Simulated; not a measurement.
Functionals compared on NH3 on the 1x1 (100) surface of rock-salt MgO (cut with top plane Mg + O), one in a 2x2 cell, started at the site 'bridge Mg-O (span 2.1 Å)', in the program (plane waves, PAW). The structure was relaxed with PBE; the other rows are single points on it, each with its references at the same level. Cutoff 420 eV (500 eV for r2SCAN). All four functionals used the same mesh, 3x3x1.

Host crystal: rock-salt MgO, with a band gap (PBE, scalar-relativistic without spin-orbit coupling).

Slab: 36 atoms, 6.4 Å thick at the start under the adsorbate (thin: gaps and levels are the slab's own); k 3x3x1, smearing 0.01 eV, dipole-corrected; 16 atoms held, the rest relaxed; no symmetry held; no spin, no spin-orbit, no U, no dispersion correction. At the end it is bonded to Mg. In PBE it is, or lies within 0.03 eV of, the lowest of the starts that converged. These notes are the PBE run's. Adsorption energies are against NH3(g). A negative adsorption energy means that the adsorbate is more stable on the surface than in its reference.

```tsv
functional	adsorption energy (eV)	rough cost of the single point
PBE	-0.38	–
RPBE	-0.21	about 110 core-seconds (a rough figure)
r2SCAN	-0.51	very roughly 2.9 core-minutes
HSE06	-0.40	about 80 core-minutes (a rough figure)
```

The program is a first-principles code.
